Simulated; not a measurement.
A periodic model of molten Si$_{24}$O$_{30}$C$_{8}$N$_{6}$H$_{6}$: The frame is taken from the liquid, at a set temperature of 3100 K (mean kinetic temperature of the stretch 3177 K), run with the CHGNet potential and a short-range wall. O and N atoms were pushed apart under 1.9 Å during the dynamics, to hinder bonds among them. The volume is set by the preparation, not predicted. It is a model cell: composition and starting density were chosen by hand, and all elements were melted together. Levels lie close to the Fermi energy in this frame, and no moments were tried. The stretch lasted under a few ps.

```
CELL_PARAMETERS angstrom
     10.03839     0.00000     0.00000
      0.00000    10.03839     0.00000
      0.00000     0.00000    10.03839
ATOMIC_POSITIONS crystal
  Si 0.99131 0.06120 0.61387
  Si 0.63562 0.44105 0.32147
  Si 0.80850 0.71071 0.64051
  Si 0.15740 0.56989 0.67007
  Si 0.95268 0.73921 0.22553
  Si 0.01759 0.14239 0.29335
  Si 0.97628 0.49422 0.20362
  Si 0.06034 0.30968 0.84184
  Si 0.66236 0.93117 0.78159
  Si 0.34112 0.90058 0.62950
  Si 0.33403 0.06818 0.27026
  Si 0.12581 0.86574 0.00278
  Si 0.61537 0.76624 0.30059
  Si 0.80961 0.37434 0.86682
  Si 0.38449 0.71228 0.96582
  Si 0.08833 0.37122 0.42661
  Si 0.02212 0.97953 0.84533
  Si 0.53071 0.10381 0.63679
  Si 0.76295 0.33285 0.13171
  Si 0.68049 0.32707 0.60380
  Si 0.90203 0.47378 0.52172
  Si 0.62954 0.51628 0.06945
  Si 0.24869 0.69830 0.37446
  Si 0.23822 0.15794 0.01813
  O  0.01093 0.15033 0.77442
  O  0.28837 0.81905 0.45690
  O  0.91480 0.40472 0.08850
  O  0.41102 0.17554 0.00135
  O  0.20947 0.55172 0.46245
  O  0.98374 0.34391 0.29371
  O  0.00704 0.60940 0.60799
  O  0.19190 0.02561 0.93330
  O  0.30420 0.82835 0.77748
  O  0.78028 0.79273 0.28106
  O  0.45988 0.61787 0.63654
  O  0.14074 0.77577 0.26221
  O  0.56330 0.26413 0.69599
  O  0.65552 0.75132 0.73971
  O  0.54288 0.46842 0.22371
  O  0.09763 0.94188 0.69233
  O  0.84099 0.99845 0.60464
  O  0.74104 0.25432 0.97419
  O  0.88798 0.57355 0.32644
  O  0.43755 0.57276 0.03787
  O  0.52185 0.02801 0.77465
  O  0.62420 0.06720 0.52419
  O  0.78248 0.56174 0.57497
  O  0.97801 0.65885 0.08649
  O  0.58403 0.37220 0.47524
  O  0.56371 0.78931 0.43332
  O  0.21185 0.73472 0.96969
  O  0.04204 0.12834 0.47282
  O  0.11531 0.44866 0.77904
  O  0.96481 0.88082 0.95476
  C  0.53536 0.99153 0.07769
  C  0.17702 0.10999 0.19315
  C  0.45594 0.11228 0.11024
  C  0.30032 0.18009 0.67967
  C  0.21119 0.44285 0.03013
  C  0.74612 0.16020 0.31882
  C  0.34429 0.06344 0.63791
  C  0.48630 0.60408 0.51388
  N  0.48646 0.88061 0.00335
  N  0.24892 0.27065 0.74910
  N  0.84851 0.10456 0.31206
  N  0.15082 0.49975 0.14035
  N  0.24175 0.33594 0.99968
  N  0.68130 0.26639 0.27864
  H  0.58645 0.72806 0.79483
  H  0.14869 0.60910 0.16134
  H  0.52100 0.79526 0.04856
  H  0.18257 0.79330 0.74649
  H  0.60803 0.96262 0.14668
  H  0.72710 0.01775 0.59405
```

Calculation: PBE, scalar-relativistic without spin-orbit coupling (plane waves to 420 eV, PAW). Sampling: the zone centre alone; Fermi-Dirac width 0.1 eV; no spin polarisation. One k-point is coarse where levels lie close to the Fermi energy, as here: forces can move by some tenths of an eV/Å on a denser mesh.

Task: What static pressure (without the ions' kinetic part) does the frame have on this sampling and cutoff?

Result: 3.77 GPa

Task: Give the DFT forces beside those of the CHGNet potential, and the mean absolute difference of the components.

Result: 
```csv
atom,Fx,Fy,Fz,Fx CHGNet,Fy CHGNet,Fz CHGNet
Si1,-0.92,-0.90,-0.67,-0.37,-0.35,-0.09
Si2,9.47,-4.60,13.02,8.49,-4.13,12.17
Si3,1.31,0.47,-0.18,0.43,0.57,0.21
Si4,-0.28,1.14,0.17,-0.08,0.19,-0.50
Si5,-1.76,1.57,1.48,-1.08,0.66,1.55
Si6,1.48,0.25,0.97,1.23,0.24,0.93
Si7,1.35,0.56,-1.26,1.11,0.93,-1.02
Si8,0.96,0.00,-0.37,1.21,-0.08,-1.01
Si9,0.55,0.52,2.62,-0.12,0.55,1.13
Si10,-1.55,-4.64,-1.59,-0.90,-5.15,-1.50
Si11,1.75,0.11,0.68,0.76,0.57,-0.97
Si12,1.80,-1.56,5.67,0.72,-0.29,2.21
Si13,3.74,-1.19,-6.75,4.14,-0.88,-6.27
Si14,-0.16,-0.68,0.41,-0.03,-1.14,0.51
Si15,-0.90,0.45,-1.44,-1.11,-0.66,-0.62
Si16,2.53,0.08,1.63,0.44,0.67,0.82
Si17,0.61,4.41,-4.95,1.97,2.52,-2.71
Si18,-4.19,4.19,1.38,-3.26,3.78,1.72
Si19,-0.30,0.10,-3.18,-0.17,-0.12,-2.77
Si20,-0.11,0.80,-0.74,-0.40,-0.04,-0.46
Si21,1.97,1.17,0.11,2.57,0.41,-0.46
Si22,-2.50,1.46,1.15,-2.91,0.78,0.29
Si23,-1.81,-3.48,-1.02,-1.81,-2.72,-1.68
Si24,0.60,2.80,1.99,0.69,1.67,2.00
O25,-1.39,-2.02,-1.67,-0.78,-0.72,-0.93
O26,1.61,4.20,5.56,1.21,3.56,4.75
O27,-2.99,-1.74,-2.04,-2.62,-1.66,-1.23
O28,-2.34,-0.97,-0.14,-0.34,-1.27,1.06
O29,-0.28,1.00,-1.29,-0.58,0.98,-1.01
O30,0.85,-1.75,0.78,1.55,-0.98,1.16
O31,-0.96,-1.46,-0.64,-1.02,-0.66,-0.28
O32,-2.23,-2.50,-1.87,-1.01,-1.12,-1.26
O33,-1.61,-0.46,-2.79,-2.55,-0.74,-2.80
O34,2.34,0.17,-1.20,0.33,-0.17,-0.84
O35,1.70,-0.89,-7.44,1.75,-0.89,-7.79
O36,-1.69,-1.91,0.58,-1.29,-2.14,0.99
O37,-0.30,-1.67,-0.23,-0.11,-1.20,-0.27
O38,2.05,1.87,-1.73,2.34,2.00,-2.02
O39,-11.09,3.51,-10.67,-8.98,3.03,-10.00
O40,-2.76,0.80,0.04,-2.06,0.77,-0.38
O41,1.51,0.70,0.36,1.14,0.19,0.50
O42,1.08,1.05,1.01,0.92,1.33,0.78
O43,3.11,0.16,-1.36,2.48,-0.15,-0.80
O44,0.31,1.22,-1.25,1.30,1.29,-1.02
O45,3.01,-3.46,2.75,2.75,-2.97,2.67
O46,2.67,-1.26,-1.67,2.20,-1.37,-1.56
O47,-3.94,1.13,1.01,-2.81,1.26,0.54
O48,-1.94,-0.64,2.08,-1.82,-0.34,1.98
O49,0.92,0.96,-0.41,0.71,0.89,-0.88
O50,-2.29,1.46,6.77,-2.21,1.10,6.40
O51,1.67,-0.74,0.77,1.19,-0.44,0.54
O52,0.25,-0.42,-0.46,0.13,-0.55,0.20
O53,-1.47,1.93,-0.74,-1.28,1.31,-0.73
O54,0.00,0.18,-0.54,-0.75,-0.64,0.54
C55,-3.64,0.92,0.85,-3.32,0.50,-1.07
C56,-1.59,1.09,-0.68,-1.51,0.85,-0.29
C57,1.55,-2.94,-0.40,1.11,-2.91,-0.41
C58,-3.29,2.00,3.39,-3.12,3.32,3.03
C59,-2.25,4.77,6.02,-3.50,8.18,4.82
C60,-3.44,3.62,-0.70,-3.80,2.89,-0.43
C61,0.72,4.71,-3.00,0.48,3.90,-1.95
C62,-1.98,0.22,7.17,-1.88,1.00,7.70
N63,-0.52,-0.99,-0.76,-0.13,0.48,0.37
N64,1.64,-3.94,-2.52,1.54,-4.10,-2.49
N65,4.51,-3.15,-0.66,4.39,-2.57,-0.94
N66,0.66,2.28,0.28,0.72,0.82,0.41
N67,0.30,-3.88,-2.09,0.66,-7.87,-1.67
N68,1.19,-2.22,-1.08,1.04,-0.76,-0.83
H69,-3.23,-2.20,2.06,-2.90,-1.85,2.10
H70,1.58,-2.23,-1.59,1.56,-2.15,-1.36
H71,2.33,0.52,1.33,1.34,0.74,0.72
H72,3.31,-0.46,0.42,3.72,0.96,0.88
H73,1.32,-0.53,1.31,1.48,0.12,1.37
H74,1.39,0.91,-2.03,0.81,0.73,-1.74
```
(forces in eV/Å)
Mean absolute difference 0.564 eV/Å against an r.m.s. DFT component of 2.67 eV/Å.
